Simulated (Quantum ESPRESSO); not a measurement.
**Input and output of a self-consistent single point for ZnS (P6_3mc, 12 atoms in the cell) (Quantum ESPRESSO)**

Level of theory: PBE, GBRV 1.5 ultrasoft (PBE) pseudopotentials (plane waves; Quantum ESPRESSO 7.5).

Input:

```fortran
&control
 calculation = 'scf',
 prefix = 'run',
 outdir = './tmp/',
 pseudo_dir = './',
 tprnfor = .true.,
 tstress = .true.,
/
&system
 ibrav = 4,
 celldm(1) = 7.060716723,
 celldm(3) = 4.90518287135,
 nat = 12,
 ntyp = 2,
 ecutwfc = 50,
 ecutrho = 250,
 occupations = 'fixed',
 nbnd = 84,
/
&electrons
 conv_thr = 1e-10,
/
ATOMIC_SPECIES
Zn    65.3800  zn_pbe_v1.uspp.F.UPF
S     32.0600  s_pbe_v1.4.uspp.F.UPF
ATOMIC_POSITIONS crystal
Zn    0.333333333    0.666666667    0.833260000
Zn    0.666666667    0.333333333    0.333260000
Zn    0.666666667    0.333333333    0.666860000
Zn    0.333333333    0.666666667    0.166860000
Zn    0.000000000    0.000000000    0.499940000
Zn    0.000000000    0.000000000    0.999940000
S     0.333333333    0.666666667    0.958120000
S     0.666666667    0.333333333    0.458120000
S     0.666666667    0.333333333    0.791710000
S     0.333333333    0.666666667    0.291710000
S     0.000000000    0.000000000    0.625110000
S     0.000000000    0.000000000    0.125110000
K_POINTS automatic
4 4 1  0 0 0
```

Output, abridged:

```
     G-vector sticks info
     --------------------
     sticks:   dense  smooth     PW     G-vecs:    dense   smooth      PW
     Sum         847     685    199                99685    71399   11105

     bravais-lattice index     =            4
     lattice parameter (alat)  =       7.0607  a.u.
     unit-cell volume          =    1495.3133 (a.u.)^3
     number of atoms/cell      =           12
     number of atomic types    =            2
     number of electrons       =       156.00
     number of Kohn-Sham states=           84
     kinetic-energy cutoff     =      50.0000  Ry
     charge density cutoff     =     250.0000  Ry
     scf convergence threshold =      1.0E-10
     mixing beta               =       0.7000
     number of iterations used =            8  plain     mixing
     Exchange-correlation=  SLA  PW   PBX  PBC
                           (   1   4   3   4   0   0   0)

     crystal axes: (cart. coord. in units of alat)
               a(1) = (   1.000000   0.000000   0.000000 )
               a(2) = (  -0.500000   0.866025   0.000000 )
               a(3) = (   0.000000   0.000000   4.905183 )

     reciprocal axes: (cart. coord. in units 2 pi/alat)
               b(1) = (  1.000000  0.577350 -0.000000 )
               b(2) = (  0.000000  1.154701  0.000000 )
               b(3) = (  0.000000 -0.000000  0.203866 )

     ./zn_pbe_v1.uspp.F.UPF
     Pseudo is Ultrasoft, Zval = 20.0
     Using radial grid of  943 points,  6 beta functions with:
     Q(r) pseudized with  8 coefficients,  rinner =    1.100   1.100   1.100
                                                       1.100   1.100

     ./s_pbe_v1.4.uspp.F.UPF
     Pseudo is Ultrasoft + core correction, Zval =  6.0
     Using radial grid of  907 points,  6 beta functions with:
     Q(r) pseudized with  8 coefficients,  rinner =    1.300   1.300   1.300
                                                       1.300   1.300

     atomic species   valence    mass     pseudopotential
     Zn               20.00    65.38000     Zn( 1.00)
     S                 6.00    32.06000     S ( 1.00)

     12 Sym. Ops. (no inversion) found ( 6 have fractional translation)

   Cartesian axes

     site n.     atom                  positions (alat units)
         1        Zn     tau(   1) = (  -0.0000000   0.5773503   4.0872927  )
         2        Zn     tau(   2) = (   0.5000000   0.2886751   1.6347012  )
         3        Zn     tau(   3) = (   0.5000000   0.2886751   3.2710702  )
         4        Zn     tau(   4) = (  -0.0000000   0.5773503   0.8184788  )
         5        Zn     tau(   5) = (   0.0000000   0.0000000   2.4522971  )
         6        Zn     tau(   6) = (   0.0000000   0.0000000   4.9048886  )
         7        S      tau(   7) = (  -0.0000000   0.5773503   4.6997538  )
         8        S      tau(   8) = (   0.5000000   0.2886751   2.2471624  )
         9        S      tau(   9) = (   0.5000000   0.2886751   3.8834823  )
        10        S      tau(  10) = (  -0.0000000   0.5773503   1.4308909  )
        11        S      tau(  11) = (   0.0000000   0.0000000   3.0662789  )
        12        S      tau(  12) = (   0.0000000   0.0000000   0.6136874  )

     number of k points=     4
                       cart. coord. in units 2pi/alat
        k(    1) = (   0.0000000   0.0000000   0.0000000), wk =   0.1250000
        k(    2) = (   0.0000000   0.2886751   0.0000000), wk =   0.7500000
        k(    3) = (   0.0000000  -0.5773503   0.0000000), wk =   0.3750000
        k(    4) = (   0.2500000   0.4330127   0.0000000), wk =   0.7500000

     Dense  grid:    99685 G-vectors     FFT dimensions: (  36,  36, 180)

     Smooth grid:    71399 G-vectors     FFT dimensions: (  32,  32, 160)

     Initial potential from superposition of free atoms

     starting charge     155.9989, renormalised to     156.0000

     Self-consistent Calculation

     iteration #  1     ecut=    50.00 Ry     beta= 0.70
     Davidson diagonalization with overlap
     ethr =  1.00E-02,  avg # of iterations =  3.5

     Threshold (ethr) on eigenvalues was too large:
     Diagonalizing with lowered threshold

     Davidson diagonalization with overlap
     ethr =  4.13E-04,  avg # of iterations =  2.5

     total energy              =   -2914.31668553 Ry
     estimated scf accuracy    <       0.64513044 Ry

     iteration #  2     ecut=    50.00 Ry     beta= 0.70
     Davidson diagonalization with overlap
     ethr =  4.14E-04,  avg # of iterations =  3.5

     total energy              =   -2914.46975403 Ry
     estimated scf accuracy    <       0.51836730 Ry

     iteration #  3     ecut=    50.00 Ry     beta= 0.70
     Davidson diagonalization with overlap
     ethr =  3.32E-04,  avg # of iterations =  2.0

     total energy              =   -2914.58241615 Ry
     estimated scf accuracy    <       0.01700591 Ry

   [... 8 blocks of this kind left out ...]

     iteration # 12     ecut=    50.00 Ry     beta= 0.70
     Davidson diagonalization with overlap
     ethr =  5.55E-12,  avg # of iterations =  2.0

     total energy              =   -2914.58657996 Ry
     estimated scf accuracy    <          2.1E-09 Ry

     iteration # 13     ecut=    50.00 Ry     beta= 0.70
     Davidson diagonalization with overlap
     ethr =  1.35E-12,  avg # of iterations =  2.0

     End of self-consistent calculation

          k = 0.0000 0.0000 0.0000 (  8843 PWs)   bands (ev):

  -117.3659-117.3659-117.3635-117.3635-117.3493-117.3493 -71.5357 -71.5356
   -71.5339 -71.5339 -71.5339 -71.5339 -71.5321 -71.5320 -71.5320 -71.5320
   -71.5320 -71.5320 -71.5193 -71.5192 -71.5174 -71.5174 -71.5173 -71.5173
    -5.9149  -5.6932  -5.6791  -5.1687  -5.1550  -4.8538   1.0762   1.0941
     1.0963   1.0987   1.0987   1.1189   1.1189   1.1468   1.1468   1.1859
     1.1859   1.2006   1.2006   1.2127   1.2187   1.2187   1.2250   1.6557
     1.6557   1.6591   1.6591   1.6731   1.6731   1.6796   1.6796   1.7057
     1.7057   1.7169   1.7169   1.8549   2.0043   3.5847   3.6008   5.9335
     5.9559   6.7487   6.7487   6.9656   6.9656   6.9712   6.9712   7.4460
     7.4460   7.4581   7.4581   7.6962   7.7265   7.7265  10.1437  11.0551
    11.1770  11.1828  11.3292  11.3458

          k = 0.0000 0.2887 0.0000 (  8930 PWs)   bands (ev):

  -117.3659-117.3659-117.3635-117.3635-117.3493-117.3493 -71.5357 -71.5356
   -71.5341 -71.5341 -71.5340 -71.5339 -71.5322 -71.5322 -71.5321 -71.5321
   -71.5321 -71.5320 -71.5193 -71.5192 -71.5176 -71.5176 -71.5174 -71.5174
    -5.4814  -5.2969  -5.2838  -4.8763  -4.8621  -4.6348   1.0256   1.0404
     1.0988   1.1473   1.1744   1.1773   1.1808   1.2045   1.2058   1.2200
     1.2317   1.2751   1.2984   1.3120   1.3268   1.3455   1.3651   1.5950
     1.6150   1.6479   1.6508   1.6649   1.6680   1.6744   1.7057   1.7082
     1.7213   1.7371   1.7524   1.9894   2.5579   3.5850   3.6135   4.5358
     4.6219   4.6582   5.2693   5.3049   5.3674   5.9192   6.2051   6.2182
     6.3702   6.5468   6.8539   6.8620   7.1593   7.2297  11.4645  11.7104
    12.0657  12.1179  12.2542  12.4533

   [... 2 blocks of this kind left out ...]

     highest occupied, lowest unoccupied level (ev):     7.7265   10.1437

!    total energy              =   -2914.58657996 Ry
     estimated scf accuracy    <          4.5E-11 Ry

     The total energy is the sum of the following terms:
     one-electron contribution =   -2680.01515220 Ry
     hartree contribution      =    1385.87604887 Ry
     xc contribution           =    -304.57719326 Ry
     ewald contribution        =   -1315.87028336 Ry

     convergence has been achieved in  13 iterations

     Forces acting on atoms (cartesian axes, Ry/au):

     atom    1 type  1   force =    -0.00000000   -0.00000000    0.00067025
     atom    2 type  1   force =     0.00000000    0.00000000    0.00067025
     atom    3 type  1   force =    -0.00000000   -0.00000000    0.00067141
     atom    4 type  1   force =    -0.00000000    0.00000000    0.00067141
     atom    5 type  1   force =    -0.00000000   -0.00000000    0.00118815
     atom    6 type  1   force =     0.00000000    0.00000000    0.00118815
     atom    7 type  2   force =     0.00000000   -0.00000000   -0.00073675
     atom    8 type  2   force =    -0.00000000   -0.00000000   -0.00073675
     atom    9 type  2   force =    -0.00000000    0.00000000   -0.00091740
     atom   10 type  2   force =    -0.00000000    0.00000000   -0.00091740
     atom   11 type  2   force =     0.00000000    0.00000000   -0.00087565
     atom   12 type  2   force =     0.00000000    0.00000000   -0.00087565

     Total force =     0.002988     Total SCF correction =     0.000034

          total   stress  (Ry/bohr**3)                   (kbar)     P=       74.29
   0.00051513   0.00000000   0.00000000           75.78        0.00        0.00
   0.00000000   0.00051513   0.00000000            0.00       75.78        0.00
   0.00000000   0.00000000   0.00048474            0.00        0.00       71.31

   JOB DONE.
```

The run converged in 13 iterations.

The starting cell comes from a database of computed structures (which also holds hypothetical and non-ambient phases and stackings), without a prior relaxation at this level. Its lattice was rescaled by a random factor within 2.5 % of one. With a pressure of about 7 GPa the cell is away from its equilibrium volume at this level.

Cost on one core of a shared machine: roughly 80 s.
